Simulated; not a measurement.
# Band edges of zincblende AlN (F-43m) under biaxial stress in the (001) plane

Cell and atoms are relaxed with PBEsol to each stress (compression positive); bands and masses by PBE with spin-orbit coupling, rigid bands (plane waves, PAW). Strains are changes of length against the unloaded cell.

```yaml
crystal:
  lattice:
    - [0.00000, 2.18887, 2.18887]
    - [2.18887, 0.00000, 2.18887]
    - [2.18887, 2.18887, 0.00000]
  atoms:
    - { symbol: Al, position: [0.00000, 0.00000, 0.00000] }
    - { symbol: N, position: [0.25000, 0.25000, 0.25000] }
```

```tsv
stress (GPa)	strain [001] (%)	strain [100] (%)	gap (eV)	mₑ* [001]	mₑ* [100]	mₕ* [001]	mₕ* [100]
-9.00	-4.98	4.04	2.903	0.45	0.38	0.63	1.61
-4.50	-2.10	1.81	3.111	0.49	0.35	1.07	1.54
0	0	0	3.317	0.38	0.38	1.46	1.46
4.50	1.63	-1.54	3.231	0.35	0.40	1.91	1.04
```

[001] is the normal of the loaded plane; [010] strains as [100]. Masses are conductivity masses at 300 K in electron masses.

### Question
From the two loads next to zero, find the biaxial modulus and the ratio of out-of-plane to in-plane strain.

### Answer
Between -4.50 and 4.50 GPa the strain along [100] changes by -3.35 % and that along [001] by 3.73 %. The modulus is 9.00/0.0335 = 270 GPa and the ratio of the strains 1.11 (PBEsol, atoms relaxed). For a cubic (001) plane the ratio is 2C₁₂/C₁₁ and the modulus C₁₁ + C₁₂ − 2C₁₂²/C₁₁, which gives C₁₁ ≈ 290 GPa and C₁₂ ≈ 160 GPa.

### Question
Is the response still linear at the largest tension?

### Answer
The modulus predicts 3.35 % at -9.00 GPa; the table has 4.04 %, so the crystal is softer there.

### Question
How fast does the gap move on either side of zero load?

### Answer
Under tension, (3.111 − 3.317) eV over -4.50 GPa = 46 meV/GPa, or about -11 eV per unit strain; under compression, (3.231 − 3.317) eV over 4.50 GPa = -19 meV/GPa, or about 5.6 eV per unit strain. The two slopes part by 65 meV/GPa; gaps are resolved to about 0.01 eV, which allows 4 meV/GPa, so they differ, even in sign: the gap has a turning point near zero load.

### Question
Take the carrier density and the relaxation time as fixed, so that ρ ∝ m*. What gauge factor (Δρ/ρ)/ε follows for current along [100] at the loads next to zero?

### Answer
holes at 4.50 GPa: (1.04/1.46 − 1)/-0.0154 ≈ 19. These are means over a finite load; the small-strain gauge factor differs, most where the load has already emptied the upper valleys or bands. Carriers and loads whose mass moves by under 12 % aren't resolved and aren't listed. The change of shape, which adds a term of order 1 to 2, and that of the scattering between valleys or bands are left out.

Masses are those of dilute carriers in rigid bands with one relaxation time, without polarons. Third decimals of gaps are kept for the arithmetic. Every relaxation keeps the zincblende phase (space group I-4m2 under this load), so a transition, a distortion that breaks the symmetry or fracture can't show.

AlN (F-43m) is not the form stable at room temperature and pressure; it is a metastable, high-pressure, high- or low-temperature or hypothetical form.
